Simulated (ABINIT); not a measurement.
# A self-consistent single point of Ta (Im-3m, 1 atom in the cell) with ABINIT

Level of theory: PBE, norm-conserving pseudopotentials (PseudoDojo nc-sr-05 PBE standard) (plane waves; ABINIT 10.0.3).

Input:

```
# Ta, PseudoDojo nc-sr-05 PBE standard
pp_dirpath "./"
pseudos "Ta.upf"
acell 2.8721732517 2.8721732517 2.8721732517 Angstrom
rprim
        -0.5773502692    0.5773502692    0.5773502692
         0.5773502692   -0.5773502692    0.5773502692
         0.5773502692    0.5773502692   -0.5773502692
natom 1
ntypat 1
znucl 73
typat 1
xcart
         0.0000000000    0.0000000000    0.0000000000
      Angstrom
ecut 29
occopt 7
tsmear 0.00367493
nband 12
kptopt 1
ngkpt 10 10 10
nshiftk 1
shiftk 0 0 0
nstep 50
toldfe 1.0e-09
prtwf 0
prtden 0
enunit 1
```

Output, abridged:

```
 Symmetries : space group Im -3 m (#229); Bravais cI (body-center cubic)

 -outvars: echo values of preprocessed input variables --------
            acell      5.4276208519E+00  5.4276208519E+00  5.4276208519E+00 Bohr
             ecut      2.90000000E+01 Hartree
           enunit           1
              ixc     -101130
         kptrlatt       10    0    0      0   10    0      0    0   10
          kptrlen      5.42762085E+01
            natom           1
            nband          12
            ngfft          30      30      30
             nkpt          47
            nstep          50
             nsym          48
           ntypat           1
           occopt           7
            rprim     -5.7735026920E-01  5.7735026920E-01  5.7735026920E-01
                       5.7735026920E-01 -5.7735026920E-01  5.7735026920E-01
                       5.7735026920E-01  5.7735026920E-01 -5.7735026920E-01
          spgroup         229
           toldfe      1.00000000E-09 Hartree
           tsmear      3.67493000E-03 Hartree
            typat      1
            znucl       73.00000

== DATASET  1 ==================================================================

 Real(R)+Recip(G) space primitive vectors, cartesian coordinates (Bohr,Bohr^-1):
 R(1)= -3.1336384  3.1336384  3.1336384  G(1)=  0.0000000  0.1595589  0.1595589
 R(2)=  3.1336384 -3.1336384  3.1336384  G(2)=  0.1595589  0.0000000  0.1595589
 R(3)=  3.1336384  3.1336384 -3.1336384  G(3)=  0.1595589  0.1595589  0.0000000
 Unit cell volume ucvol=  1.2308542E+02 bohr^3
 Angles (23,13,12)=  1.09471221E+02  1.09471221E+02  1.09471221E+02 degrees

 getcut: wavevector=  0.0000  0.0000  0.0000  ngfft=  30  30  30
         ecut(hartree)=     29.000   => boxcut(ratio)=   2.28007

12 -101130 3 -1 1450                          pspcod,pspxc,lmax,lloc,mmax
     nproj     2     2     2     2

   2.81919944E+02                                ecore*ucvol(ha*bohr**3)

_setup2: Arith. and geom. avg. npw (full set) are     917.851     917.827

--- !BeginCycle
solver: {iscf: 7, nstep: 50, nline: 4, wfoptalg: 0, }
tolerances: {toldfe: 1.00E-09, }
...

     iter   Etot(hartree)      deltaE(h)  residm     vres2
 ETOT  1  -65.083047409530    -6.508E+01 8.898E-02 2.058E+01
 ETOT  2  -65.103415010466    -2.037E-02 5.768E-03 1.471E+00
 ETOT  3  -65.103709579509    -2.946E-04 1.634E-03 1.335E-03
 ETOT  4  -65.103709841872    -2.624E-07 1.023E-03 1.138E-05
 ETOT  5  -65.103709844042    -2.170E-09 2.806E-04 1.097E-07
 ETOT  6  -65.103709844059    -1.707E-11 4.611E-04 1.040E-10
 ETOT  7  -65.103709844060    -1.251E-12 8.644E-05 3.781E-13

 At SCF step    7, etot is converged :
  for the second time, diff in etot=  1.251E-12 < toldfe=  1.000E-09

 Cartesian components of stress tensor (hartree/bohr^3)
  sigma(1 1)= -6.41314509E-05  sigma(3 2)=  0.00000000E+00
  sigma(2 2)= -6.41314509E-05  sigma(3 1)=  0.00000000E+00
  sigma(3 3)= -6.41314509E-05  sigma(2 1)=  0.00000000E+00

 ----iterations are completed or convergence reached----

 reduced coordinates (array xred) for    1 atoms
       0.000000000000      0.000000000000      0.000000000000
 cartesian forces (eV/Angstrom) at end:
    1     -0.00000000000000    -0.00000000000000    -0.00000000000000
 frms,max,avg= 0.0000000E+00 0.0000000E+00   0.000E+00  0.000E+00  0.000E+00 e/A
 length scales=  5.427620851913  5.427620851913  5.427620851913 bohr
              =  2.872173251700  2.872173251700  2.872173251700 angstroms
 Fermi (or HOMO) energy (eV) =  13.40984   Average Vxc (eV)= -13.03245
 Eigenvalues (   eV  ) for nkpt=  47  k points:
 kpt#   1, nband= 12, wtk=  0.00100, kpt=  0.0000  0.0000  0.0000 (reduced coord)
 -53.81653  -19.74376  -19.74376  -19.74376    5.53395   14.11384   14.11384   14.11384
  17.34807   17.34807   27.94451   27.94451
 prteigrs : prtvol=0 or 1, do not print more k-points.

--- !EnergyTerms
comment             : Components of total free energy in Hartree
kinetic             :  1.71278122672001E+01
hartree             :  7.38607798617727E+00
xc                  : -1.48001360250737E+01
Ewald energy        : -4.90668020937088E+01
psp_core            :  2.29044139626972E+00
local_psp           : -3.26917198801039E+01
non_local_psp       :  4.65077000154632E+00
internal            : -6.51035563476930E+01
'-kT*entropy'       : -1.53496366867912E-04
total_energy        : -6.51037098440598E+01
total_energy_eV     : -1.77156203927677E+03
band_energy         : -6.33103619409608E+00
...

-Cartesian components of stress tensor (GPa)         [Pressure=  1.8868E+00 GPa]
- sigma(1 1)= -1.88681211E+00  sigma(3 2)=  0.00000000E+00
- sigma(2 2)= -1.88681211E+00  sigma(3 1)=  0.00000000E+00
- sigma(3 3)= -1.88681211E+00  sigma(2 1)=  0.00000000E+00

 Calculation completed.
```

The run converged in 7 iterations.

The starting cell has typed, rounded lattice constants, without a prior relaxation at this level. Its lattice was rescaled by up to half a per cent. Spin polarisation is off.
